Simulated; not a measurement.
The parent structure is BaS in the rock salt structure (space group Fm-3m, No. 225; a = 6.429 Å). Axes: x, y, z lie along the cube axes.

Method: PBE (PAW; 420 eV plane waves; no spin-orbit coupling).

Strains are applied to the cell and any free atomic positions relax.

One change was made to it. Results:

```csv
quantity,base,after
"valence-band top at Γ (three highest levels, from the VBM)","0.00, 0.00, 0.00 eV","0.00, -0.03, -0.03 eV"
"pressure (mean of the normal stresses, compression positive)",-0.01 GPa,0.43 GPa
electron mass,"1.3 mₑ along k, 0.34 mₑ across (at X)","1.3 mₑ along k, 0.34 mₑ across (at X)"
```

### Question
Name the change that was made.
A) uniaxial strain ε_zz = −2.50 %
B) uniaxial strain ε_zz = +2.00 %
C) uniaxial strain ε_zz = +1.00 %
D) uniaxial strain ε_zz = −1.00 %

### Answer
D, uniaxial strain ε_zz = −1.00 %. For comparison, the valence-band top at Γ in the other runs: uniaxial strain ε_zz = +1.00 % gives 0.00, 0.00, -0.03 eV; uniaxial strain ε_zz = +2.00 % gives 0.00, 0.00, -0.05 eV; uniaxial strain ε_zz = −2.50 % gives 0.00, -0.08, -0.08 eV.

The levels and masses belong to the bands next to the band gap. Effective masses come from finite differences of ±0.01 Å⁻¹. Along k means along the line from Γ to the band edge. Whether these cells are dynamically stable was not tested.
